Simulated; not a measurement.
Input and output of a self-consistent single point for NaLiICl (P1, 4 atoms in the cell) (unnamed code).

Method: PBEsol, PAW files made with PBE (plane waves; the unnamed code).

```
NaLiICl
1.0
    4.09164     0.00000     0.00000
    0.00000     4.09164     0.00000
    0.00000     0.00000     6.21534
Na Li I Cl
1 1 1 1
Cartesian
  2.01857   1.96417   3.17724
  0.00721   0.07540  -0.02307
  2.03265   1.96160  -0.03235
  0.03321   0.09047   3.09351
```

Reference input (self-consistent single point, DFT, LDA (PW92), plane waves, PAW files made with PBE): basis.ecutwfc = 420 eV; kpoints.mp_grid.grid = 4 4 3; hamiltonian.xc = lda; hamiltonian.pseudopotentials = {kind: paw} (the program's default PAW files); scf.occupations.method = fermi_dirac; scf.occupations.width = 0.01 eV. This run's input differs from it in these lines:

Unnamed-code input:
```diff
@@ -16,3 +16,3 @@
 hamiltonian:
-  xc: lda
+  xc: pbesol
   pseudopotentials: { paw: { folder: ./paw }, kind: paw }
```

Output, abridged:

```
SCF iter   1: F=—  HF=-10179.230637 eV  |F-HF|=—  |Δ(HF+E_count)|=         —  Δρ=5.68e-2  dr2=2.84e0  ethr=3.10e-3  ⟨swp⟩=6.8  Hψ=2879  notcnv=0
all-band conjugate gradients solve this SCF's bands
preconditioner: auto → Resta (q_TF=auto, 2.286 Å⁻¹)
SCF iter   2: F=—  HF=-10178.066543 eV  |F-HF|=—  |Δ(HF+E_count)|=    1.16e0  Δρ=1.95e-2  dr2=5.07e-1  ethr=3.10e-3  ⟨swp⟩=3.0  Hψ=1439  notcnv=0
   [... lines left out ...]
SCF iter   5: F=—  HF=-10177.843918 eV  |F-HF|=—  |Δ(HF+E_count)|=   1.30e-4  Δρ=4.80e-4  dr2=1.90e-4  ethr=5.84e-6  ⟨swp⟩=3.3  Hψ=1071  notcnv=0
SCF iter   6: F=—  HF=-10177.843993 eV  |F-HF|=—  |Δ(HF+E_count)|=   7.52e-5  Δρ=7.79e-5  dr2=7.27e-6  ethr=5.29e-7  ⟨swp⟩=2.4  Hψ=1102  notcnv=0
SCF iter   7: F=—  HF=-10177.843979 eV  |F-HF|=—  |Δ(HF+E_count)|=   1.41e-5  Δρ=2.24e-5  dr2=5.22e-7  ethr=2.02e-8  ⟨swp⟩=2.0  Hψ=992  notcnv=0
SCF iter   8: F=-10177.843980 eV  HF=-10177.843979 eV  |F-HF|=4.52e-8  |Δ(HF+E_count)|=   2.76e-7  Δρ=5.47e-6  dr2=3.09e-8  ethr=2.78e-10  ⟨swp⟩=8.4  Hψ=3221  notcnv=0
SCF 1 converged in 8 iterations: F = -10177.843980 eV  dr2 = 3.09e-8
Free energy (F): -10177.843980 eV
Internal energy: -10177.843980 eV  (E = F + TS)
E sigma→0 (E₀):  -10177.843980 eV
Fermi energy:    4.553734 eV
--- Forces (eV/Å), atoms counted from 1 ---
  atom   1  Na     0.05706997     0.13776559    -0.20856081
  atom   2  Li    -0.01965773    -0.14798249     0.00478936
  atom   3  I      0.03870342     0.20075992     0.18538708
  atom   4  Cl    -0.07611498    -0.19054332     0.01837346
--- Stress (GPa, compression-positive) ---
       -0.554875       0.191117       0.014213
        0.191117      -0.667807       0.027708
        0.014213       0.027708      -0.796988
  P = ⅓ Tr σ = -0.6732 GPa (-6.732 kbar)
  The stress holds the Pulay correction. Without it, at fixed plane waves, as pw.x and ABINIT print it: P = -0.6813 GPa
```

The run converged in 8 iterations. Against the reference run the pressure goes from -2.02 to -0.67 GPa, the largest force goes from 0.239 to 0.276 eV/Å and the gap on the mesh goes from 3.864 to 4.055 eV.

The starting cell comes from a database of computed structures (which also holds hypothetical and non-ambient phases and stackings), without a prior relaxation at this level. Its atoms were displaced at random from the sites of space group no. 123. Spin-orbit coupling is off. The unnamed code's pressure includes its estimate of the finite-basis (Pulay) stress.
